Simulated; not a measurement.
## SiGe (model structure, started from the litharge (PbO) type with Ge on the Pb site and Si on the O site, P4/nmm, No. 129, 4 atoms in the cell): properties by level of theory

```
level (code)         equilibrium lattice constant a (Å)  lattice parameter c (Å)  formation enthalpy (eV/atom)
-------------------  ----------------------------------  -----------------------  ----------------------------
PBE                                      3.747                        …                         0.388
PBEsol                                   3.613                        …                         0.324
PBE-D3(BJ)                               3.686                        …                         0.334
```

### Question
Some entries are withheld; supply them.

### Answer

- PBE, lattice parameter c (Å): 5.386
- PBEsol, lattice parameter c (Å): 5.363
- PBE-D3(BJ), lattice parameter c (Å): 5.205

Caveats: a distance lies near a switch of the dispersion term, which can move the cell (PBE-D3(BJ)). The program's density-functional and Hartree–Fock values are scalar-relativistic unless marked +SOC, with PAW data made under PBE.

Static lattice: no zero-point or thermal effects.

A model structure was made by putting elements into a prototype or built by hand; it is no filed structure, need not be a known phase, and can be a saddle point held by its symmetry.
